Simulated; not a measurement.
Starting structure for NH2 on the 1x1 (111) surface of rock-salt TiN (cut with top plane Ti), one in a 2x1 cell, started at the site 'top Ti'.

Host crystal: rock-salt TiN, a metal or without a clear band gap (PBE).

```yaml
crystal:
  lattice:
    - [6.00603, 0.00000, 0.00000]
    - [-1.50151, 2.60069, 0.00000]
    - [0.00000, 0.00000, 26.50000]
  atoms:
    - { symbol: Ti, position: [0.16667, 0.66667, 0.36455] }
    - { symbol: Ti, position: [0.66667, 0.66667, 0.36455] }
    - { symbol: N, position: [0.00000, 0.00000, 0.40645] }
    - { symbol: N, position: [0.50000, 0.00000, 0.40645] }
    - { symbol: Ti, position: [0.33333, 0.33333, 0.45252] }
    - { symbol: Ti, position: [0.83333, 0.33333, 0.45252] }
    - { symbol: N, position: [0.16667, 0.66667, 0.50000] }
    - { symbol: N, position: [0.66667, 0.66667, 0.50000] }
    - { symbol: Ti, position: [0.00000, 0.00000, 0.54748] }
    - { symbol: Ti, position: [0.50000, 0.00000, 0.54748] }
    - { symbol: N, position: [0.33333, 0.33333, 0.59355] }
    - { symbol: N, position: [0.83333, 0.33333, 0.59355] }
    - { symbol: Ti, position: [0.16667, 0.66667, 0.63545] }
    - { symbol: Ti, position: [0.66667, 0.66667, 0.63545] }
    - { symbol: N, position: [0.16667, 0.66667, 0.72376] }
    - { symbol: H, position: [0.30320, 0.66667, 0.74564] }
    - { symbol: H, position: [0.03014, 0.66667, 0.74564] }
```

These are PBE (plane waves to 420 eV, PAW) values and carry that method's errors.

Model: 17-atom slab, 7.2 Å thick at the start under the adsorbate (thin: gaps and levels are the slab's own), 5x10x1 mesh, Fermi-Dirac 0.1 eV, dipole correction, 6 atoms held, the rest relaxed; no symmetry held; spin-polarised, no spin-orbit, no U, no dispersion correction. Held atoms (counted from 1): 1, 2, 3, 4, 5, 6.

### Question
Which atoms move most when this structure relaxes, how far, and what energy is gained?

### Answer
the energy falls by 1.76 eV. The run ends with a moment of 1.0 μB a cell, which belongs to the slab's bare, held bottom Ti face (site moments of 0.23 μB on Ti1 and Ti2), with none on NH2. At the end NH2 is bonded to 3 Ti. In PBE it is, or lies within 0.03 eV of, the lowest of the starts that converged. Moves over a fifth of the largest (Å, atoms counted from 1):

```json
[
 {"atom": "N15", "Δx": "1.43", "Δy": "0.96", "Δz": "-0.89"},
 {"atom": "H17", "Δx": "1.37", "Δy": "0.97", "Δz": "-0.91"},
 {"atom": "H16", "Δx": "1.35", "Δy": "0.76", "Δz": "-0.79"}
]
```

Path of the relaxation:

```tsv
step	E − E_final (eV)	largest force component (eV/Å)
1	1.756	3.138
4	0.906	0.184
6	0.811	0.466
9	0.402	0.598
11	0.137	0.185
14	0.020	0.140
16	0.006	0.141
19	0.000	0.020
```
